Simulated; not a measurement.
# Pressure series in NbC

Take NbC in the rock salt structure (space group Fm-3m, No. 225) as the base.

```
NbC
1.0
    0.00000     2.24093     2.24093
    2.24093     0.00000     2.24093
    2.24093     2.24093     0.00000
C Nb
1 1
Cartesian
  0.00000   0.00000   0.00000
  2.24093   2.24093   2.24093
```

Cell and atoms are relaxed at each pressure.

Method: Kohn–Sham DFT with the r2SCAN functional, run with PAW and 500 eV plane waves, without spin-orbit coupling.

Notes on the quantities. enthalpy: H = E + PV relative to the base's energy.

```json
[
 {"variant": "base", "density": "7.74 g/cm³", "shortest interatomic distance": "4.235 bohr", "enthalpy": "–"},
 {"variant": "pressure −2 GPa", "density": "7.69 g/cm³", "shortest interatomic distance": "4.244 bohr", "enthalpy": "-0.14 eV/atom"},
 {"variant": "pressure −1 GPa", "density": "7.72 g/cm³", "shortest interatomic distance": "4.239 bohr", "enthalpy": "-0.07 eV/atom"},
 {"variant": "pressure 1.8 GPa", "density": "7.78 g/cm³", "shortest interatomic distance": "4.227 bohr", "enthalpy": "+0.13 eV/atom"},
 {"variant": "pressure 4.2 GPa", "density": "7.84 g/cm³", "shortest interatomic distance": "4.216 bohr", "enthalpy": "+0.29 eV/atom"},
 {"variant": "pressure 9 GPa", "density": "7.96 g/cm³", "shortest interatomic distance": "4.196 bohr", "enthalpy": "+0.62 eV/atom"},
 {"variant": "pressure 18 GPa", "density": "8.15 g/cm³", "shortest interatomic distance": "4.162 bohr", "enthalpy": "+1.23 eV/atom"},
 {"variant": "pressure 30 GPa", "density": "8.40 g/cm³", "shortest interatomic distance": "4.121 bohr", "enthalpy": "+2.02 eV/atom"},
 {"variant": "pressure 45 GPa", "density": "8.68 g/cm³", "shortest interatomic distance": "4.077 bohr", "enthalpy": "+2.97 eV/atom"},
 {"variant": "pressure 60 GPa", "density": "8.93 g/cm³", "shortest interatomic distance": "4.037 bohr", "enthalpy": "+3.90 eV/atom"}
]
```

Load acts through the strain it causes; cell and atoms are relaxed under it. Whether these cells are dynamically stable was not tested. Competing high-pressure phases were not computed. All final runs are without spin polarisation. An odd electron count without spin: NbC.
